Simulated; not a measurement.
## InSBr (model structure, from the BiTeI type, P3m1, No. 156)

All values below come from r²SCAN (PAW).

Numerical settings: plane-wave cutoff 560 eV, 12×12×6 k mesh (along the axes of the cell as run), Fermi–Dirac smearing 0.01 eV, scalar-relativistic PAW data made under PBE.

Cell (relaxed with PBE-D3(BJ)):

```
InBrS
1.0
    3.84880     0.00000     0.00000
   -1.92440     3.33316     0.00000
    0.00000     0.00000     6.09349
In S Br
1 1 1
Cartesian
  0.00000   0.00000   5.51580
  1.92440   1.11105   4.30035
  0.00000   2.22211   1.26979
```

For InSBr (model structure, from the BiTeI type, P3m1, No. 156), the band gap comes out as 2.59 eV and the smallest direct gap on the k points sampled comes out as 2.63 eV.

Note: the cell keeps the symmetry of its start, so it can be a saddle point; cell and atoms aren't relaxed at this level (largest force 0.22 eV/Å); the cell has widely spaced layers, whose spacing comes from the PBE-D3(BJ) relaxation, which includes dispersion.

Spin–orbit coupling is not included.

Static lattice: no zero-point or thermal effects.

It cost around 70 core-seconds (rough) of CPU time.

A model structure was made by putting elements into a prototype or built by hand; it is no filed structure, need not be a known phase, and can be a saddle point held by its symmetry.
